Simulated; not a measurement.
Start from BaZrO$_{3}$ in the cubic perovskite structure (space group Pm-3m, No. 221; a = 4.181 Å). Axes: x, y, z lie along the cube axes.

Calculations: PBEsol, no SOC.

For the base:

Shortest interatomic distance: 3.950 bohr

One thing is altered: uniaxial strain ε_zz = −0.60 %, all other strain components held at zero, atoms relaxed at fixed cell.

Task: How does this affect the stress?

Result: The stress (xx, yy, zz, yz, xz, xy; compression positive) is (0.50, 0.50, 2.00, 0.00, 0.00, 0.00) GPa.

Task: What does the calculation give for the energy relative to the base after the change?

Result: The energy goes up by 0.5 meV/atom.

Stability against distortions was not tested.
